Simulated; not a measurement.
An input (PBE (plane waves to 420 eV, PAW, scalar-relativistic without spin-orbit coupling)):

Input:
```yaml
crystal:
  lattice:
    - [4.1961779218, 0, 0]
    - [-2.0980889609, 3.633996679, 0]
    - [0, 0, 6.8295286165]
  atoms:
    - { symbol: Cd, position: [0.3333333333, 0.6666666667, 0.9991673662] }
    - { symbol: Cd, position: [0.6666666667, 0.3333333333, 0.4991673662] }
    - { symbol: S, position: [0.3333333333, 0.6666666667, 0.3756326338] }
    - { symbol: S, position: [0.6666666667, 0.3333333333, 0.8756326338] }
basis: { ecutwfc: 420, ecutrho_ratio: 4, xc_grid: 2, fft_grid_basis: typed }
kpoints: { mp_grid: { grid: [16, 16, 9] } }
hamiltonian:
  xc: pbe
  dispersion: none
  pseudopotentials: { kind: paw }
total_charge: 0.208286
scf: { occupations: { method: fermi_dirac, width: 0.0259 }, convergence: { dr2_threshold: 0.0000000004 } }
relax: { f_tol: 0.005, max_steps: 30 }
output: { forces: true, stress: true }
checkpoint: { write: state.ck, write_every: 1000 }
```

### Question
Which set-up lines will the program print for symmetry, k-points, plane waves at Γ and bands?

### Answer
Space group P63mc (ITA 186) with 12 operations, k-points 150 of 2304, 1985 plane waves at Γ, 32 bands.

Carriers are added with a uniform compensating background; total energy and stress of such cells depend on the potential's zero and are not compared. Each relaxation kept the symmetry of its starting cell; stability was not tested.
